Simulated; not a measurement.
**A self-consistent single point of a (001) slab of HgF (cut from a parent of space group no. 139; 8 atoms in the cell) with the unnamed code**

Method of the run: LDA (PW92), default PAW files made with PBE (plane waves; the unnamed code).

The input file:

Unnamed-code input:
```yaml
crystal:
  lattice:
    - [3.669926, 0.000000, 0.000000]
    - [0.000000, 3.669926, 0.000000]
    - [0.000000, 0.000000, 22.519904]
  atoms:
    - { symbol: Hg, position: [0.500000, 0.500000, 0.443190] }
    - { symbol: Hg, position: [0.000000, 0.000000, 0.310836] }
    - { symbol: F, position: [0.500000, 0.500000, 0.346587] }
    - { symbol: F, position: [0.000000, 0.000000, 0.407440] }
    - { symbol: Hg, position: [0.000000, 0.000000, 0.689164] }
    - { symbol: Hg, position: [0.500000, 0.500000, 0.556810] }
    - { symbol: F, position: [0.000000, 0.000000, 0.592560] }
    - { symbol: F, position: [0.500000, 0.500000, 0.653413] }
basis:
  ecutwfc: 30.9 Ry
kpoints:
  mp_grid: { grid: [6, 6, 1] }
hamiltonian:
  xc: lda
  pseudopotentials: { kind: paw }
scf:
  occupations: { method: fermi_dirac, width: 0.0037 Ry }
output:
  forces: true
  eigenvalues: true
  stress: true
```

The program printed (abridged):

```
WARN dft: RAYON_NUM_THREADS=1 ignored (pool sized by the plan → 1); use --threads N
Pseudopotentials: kind: paw
Pseudopotential: Hg, paw, valence charge 20
Pseudopotential: F, paw, valence charge 7
Crystal: 8 atoms, lattice volume = 303.306 Å³
Basis set: ecut = 420.4159175005146 eV, 5923 PW (Γ)
Bands: 65, of which v1, the nominal top of the filled ones, is band 54 counted from 1 (53 counted from 0)
Symmetry: 16 space group operations
Space group: P4/mmm (ITA 123), of the structure as read, at distance tolerance 6.7e-5 Å
k-points: 10 of 36
PAW frozen core: Hg, regenerated for the run's functional, and the local potential with it
PAW frozen core: F, regenerated for the run's functional, and the local potential with it
Initial density: superposition of atomic densities (neutral atoms: chi_scale 0, normalization atom), corrected by the library's trained network
Initial wavefunctions: pseudopotential atomic-orbital guess
Eigensolver: davidson
Functional: x = slater, c = lda
SCF iter   1: F=—  HF=-57260.253696 eV  |F-HF|=—  |Δ(HF+E_count)|=         —  Δρ=1.37e-2  dr2=5.44e-1  ethr=1.77e-3  ⟨swp⟩=6.9  Hψ=2624  notcnv=0  defer=15
all-band conjugate gradients solve this SCF's bands
preconditioner: auto → LDOS
SCF iter   2: F=—  HF=-57260.200825 eV  |F-HF|=—  |Δ(HF+E_count)|=   5.29e-2  Δρ=1.20e-2  dr2=2.94e-1  ethr=5.04e-4  ⟨swp⟩=2.9  Hψ=1228  notcnv=0  defer=45
SCF iter   3: F=—  HF=-57260.117179 eV  |F-HF|=—  |Δ(HF+E_count)|=   8.36e-2  Δρ=2.24e-3  dr2=1.39e-2  ethr=2.73e-4  ⟨swp⟩=2.4  Hψ=1071  notcnv=0  defer=45
SCF iter   4: F=—  HF=-57260.114712 eV  |F-HF|=—  |Δ(HF+E_count)|=   2.47e-3  Δρ=7.22e-4  dr2=3.92e-3  ethr=1.29e-5  ⟨swp⟩=2.1  Hψ=1070  notcnv=0  defer=44
SCF iter   5: F=—  HF=-57260.114210 eV  |F-HF|=—  |Δ(HF+E_count)|=   5.01e-4  Δρ=4.13e-4  dr2=1.16e-3  ethr=3.63e-6  ⟨swp⟩=2.1  Hψ=950  notcnv=0  defer=44
SCF iter   6: F=—  HF=-57260.113987 eV  |F-HF|=—  |Δ(HF+E_count)|=   2.23e-4  Δρ=1.77e-4  dr2=2.56e-4  ethr=1.07e-6  ⟨swp⟩=2.0  Hψ=903  notcnv=0  defer=44
SCF iter   7: F=—  HF=-57260.113923 eV  |F-HF|=—  |Δ(HF+E_count)|=   6.41e-5  Δρ=9.67e-5  dr2=3.55e-5  ethr=2.37e-7  ⟨swp⟩=2.2  Hψ=942  notcnv=0  defer=44
SCF iter   8: F=—  HF=-57260.113492 eV  |F-HF|=—  |Δ(HF+E_count)|=   4.31e-4  Δρ=3.65e-5  dr2=3.79e-6  ethr=3.29e-8  ⟨swp⟩=2.0  Hψ=859  notcnv=0  defer=44
SCF iter   9: F=—  HF=-57260.113498 eV  |F-HF|=—  |Δ(HF+E_count)|=   5.96e-6  Δρ=1.09e-5  dr2=3.54e-7  ethr=3.51e-9  ⟨swp⟩=2.0  Hψ=1043  notcnv=0  defer=44
SCF iter  10: F=-57260.113498 eV  HF=-57260.113498 eV  |F-HF|=3.61e-8  |Δ(HF+E_count)|=   2.12e-7  Δρ=2.98e-6  dr2=2.10e-8  ethr=9.26e-11  ⟨swp⟩=13.3  Hψ=3113  notcnv=0
SCF 1 converged in 10 iterations: F = -57260.113498 eV  dr2 = 2.10e-8
SCF converged after 10 iterations
Free energy (F): -57260.113498 eV
Harris-Foulkes:  -57260.113498 eV  (|F-HF|=3.61e-8)
Internal energy: -57260.085680 eV  (E = F + TS)
E sigma→0 (E₀):  -57260.099589 eV
Entropy (-TS):   -0.027818 eV (-3.477 meV/atom)
Fermi energy:    1.089659 eV
--- Per-component energies (eV) ---
  E_band       = -2733.359084
  E_kinetic    = 3223.728758
  E_local      = -94639.356421  (includes V_loc(G=0)·N_el)
  E_nonlocal   = 632.759455
  E_hartree    = 45772.791851
  E_xc         = -1177.019966
  E_vxc        = -1437.789039  (∫ρ·V_xc dr)
  E_paw        = -39371.139538  (= ΣΔE_a)
  E_vpaw       = -2058.307809  (= ΣTr[D̂ρ^β])
  E_aug_tail   = 0.011014  (compensation charges beyond the density's cutoff)
  E_ewald      = 28295.381790
  E_core_change = 2.757378  (= ΣΔE_core)
  E_smearing   = -0.027818  (= −TS)
  E_closure    = -0.000000  (closes the sum)
  Σ components = -57260.113498   (vs F -57260.113498, Δ=0.00e0)
--- Forces (eV/Å), atoms counted from 1 ---
  atom   1  Hg     0.00000000     0.00000000    -0.03193100
  atom   2  Hg     0.00000000     0.00000000     0.25707978
  atom   3  F      0.00000000     0.00000000    -0.14440595
  atom   4  F     -0.00000000     0.00000000     0.42342494
  atom   5  Hg     0.00000000     0.00000000    -0.25707978
  atom   6  Hg     0.00000000     0.00000000     0.03193100
  atom   7  F     -0.00000000     0.00000000    -0.42342494
  atom   8  F      0.00000000     0.00000000     0.14440595
  max |Σ_I F_I| component: 2.78e-17 eV/Å
--- Stress (GPa, compression-positive) ---
       -3.196623       0.000000       0.000000
        0.000000      -3.196623       0.000000
        0.000000       0.000000      -1.518099
  P = ⅓ Tr σ = -2.6371 GPa (-26.371 kbar)
  The stress holds the Pulay correction. Without it, at fixed plane waves, as pw.x and ABINIT print it: P = -2.8724 GPa
--- Band table (eV; the first three rows and the last of 10) ---
  k-point 0: bands = ["-112.2692", "-112.2692", "-112.2039", "-112.1958", "-60.6913", "-60.5939", "-60.5939", "-60.5939", "-60.5939", "-60.5877", "-60.5877", "-60.5290", "-60.4697", "-60.4697", "-60.4553", "-60.4553", "-20.7405", "-20.7362", [...]
  k-point 1: bands = ["-112.2692", "-112.2692", "-112.2039", "-112.1958", "-60.6912", "-60.5946", "-60.5946", "-60.5939", "-60.5939", "-60.5877", "-60.5877", "-60.5290", "-60.4704", "-60.4697", "-60.4559", "-60.4552", "-20.7139", "-20.7099", [...]
  k-point 2: bands = ["-112.2691", "-112.2691", "-112.2039", "-112.1957", "-60.6911", "-60.5959", "-60.5959", "-60.5938", "-60.5938", "-60.5876", "-60.5876", "-60.5289", "-60.4717", "-60.4696", "-60.4572", "-60.4551", "-20.6563", "-20.6526", [...]
  k-point 9: bands = ["-112.2691", "-112.2691", "-112.2038", "-112.1957", "-60.6909", "-60.5964", "-60.5964", "-60.5964", "-60.5964", "-60.5874", "-60.5874", "-60.5288", "-60.4722", "-60.4722", "-60.4576", "-60.4576", "-20.6052", "-20.6017", [...]
```

The run converged in 10 iterations.

The starting cell comes from a database of computed structures (which also holds hypothetical and non-ambient phases and stackings), without a prior relaxation at this level. The slab is cut from that crystal, and its faces are unrelaxed. Its lattice was rescaled by up to half a per cent. Spin-orbit coupling is off. Spin polarisation is off, though cut faces can carry moments; the slab shows no gap.
